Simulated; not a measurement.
# HfN: strain along the normal

HfN (rock salt, Fm-3m, 11.405 Å³/atom at rest) under an equal strain ε in the (001) plane with the normal axis free, as in a coherent film. PBEsol in a plane-wave DFT program (PAW, default set), 420 eV, 22×22×22 Γ-centred mesh, Fermi-Dirac smearing 0.10 eV; ions are relaxed within the symmetry of each cell.

Here s stands for strain and y for normal strain.

| strain (%) | normal strain (%) |
|---|---|
| -1.50 | 0.53 |
| -1.00 | 0.35 |
| -0.50 | 0.18 |
| 0.00 | 0.00 |
| 0.50 | -0.17 |
| 1.00 | -0.35 |
| 1.50 | -0.51 |
| 3.00 | ? |

Task: Fit y against s with a straight line, and predict the withheld value at s = 3.00.

Result: Means: s 0, y 0.004. About the means, the sum of products is -2.4350 and the sum of squares of s is 7.0000; the slope is their ratio. Least squares gives y = 0.004 - 0.3479·s. Residuals (row less fit): 0.004, -0.002, 0.002, -0.004, 0.000, -0.006, 0.008; standard error 0.005 (degrees of freedom: 5). The slope, -0.35, is the elastic response of the normal axis, −2C12/C11 for this plane. At the withheld row, y = 0.004 - 0.3479 × 3.0 = -1.040%. The calculation gives -1.02%, 0.020% above the prediction (1.3 % of the range of y, the withheld row included). The row lies outside the fitted rows, so this is an extrapolation. The residuals are close to the rounding of the table, but positive at both ends and negative at zero strain: the curve bends slightly upwards, which also puts the withheld row above the line.

In a metal these values are sensitive to mesh and smearing; energies are taken to zero smearing, stresses follow the free energy. Rows are the converged runs of the series near zero and its far end; series whose fitted rows scatter by over a few per cent of the range, as at a crossing or softening among them, aren't shown in this form. Most that stay on the fit to the last digits aren't either.
